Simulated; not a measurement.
**Generalised stacking-fault line: ZnO (wurtzite), prismatic {10-10} plane, cut in the gap of 1.89 Å between OZn and OZn layers, slip along 1/3<11-20>**

These are PBE (plane waves to 420 eV, PAW) values and carry that method's errors.

One fault in a tilted periodic cell of 12 layers (17.041 Å high, held); atoms relax along the normal alone, which with the held height raises the peaks somewhat. Slip vector 3.280 Å long. k-points: Γ-centred 8×5×2 mesh; occupations: Fermi-Dirac, 0.050 eV; spin polarisation not allowed. Spin-orbit coupling is left out.

```csv
fraction of slip,γ (mJ/m²)
0.000,0
0.083,49
0.167,197
0.250,438
0.333,736
0.417,992
0.500,1090
0.583,992
0.667,736
0.750,438
0.833,196
0.917,49
```

| Property | Result |
|---|---|
| highest fault energy on the line | 1090 mJ/m² at 0.50 of the slip |
| inner minima (faults that can rest on this line) | none on the points computed |
| steepest rise (ideal shear stress of rigid slip, from neighbouring points) | 11 GPa |
| pressure of the held cell at the peak | -1.15 GPa |
